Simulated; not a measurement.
# A computed series for CdSe: response to strain

Take CdSe in the zinc blende structure (space group F-43m, No. 216) as the base.

```
CdSe
1.0
    0.00000     3.00374     3.00374
    3.00374     0.00000     3.00374
    3.00374     3.00374     0.00000
Cd Se
1 1
Direct
  0.00000   0.00000   0.00000
  0.25000   0.25000   0.25000
```

Cartesian axes are those of the cell as printed.

Strains are applied to the cell and any free atomic positions relax; under biaxial strain the out-of-plane vector relaxes too.

All numbers come from LDA, no spin-orbit coupling.

Candidates:
(a) biaxial strain +2.50 %, plane normal [001], relaxed out of plane
(b) biaxial strain +0.50 %, plane normal [001], relaxed out of plane
(c) biaxial strain −1.00 %, plane normal [001], relaxed out of plane
(d) biaxial strain −2.00 %, plane normal [001], relaxed out of plane

Notes on the quantities. energy relative to the base: free energy F.

**Question.** Order them by energy relative to the base, lowest first.

**Answer.** (b) biaxial strain +0.50 %, plane normal [001], relaxed out of plane (+0.2 meV/atom), (c) biaxial strain −1.00 %, plane normal [001], relaxed out of plane (+0.8 meV/atom), (d) biaxial strain −2.00 %, plane normal [001], relaxed out of plane (+3.3 meV/atom), (a) biaxial strain +2.50 %, plane normal [001], relaxed out of plane (+4.6 meV/atom)

Stability against distortions was not tested.
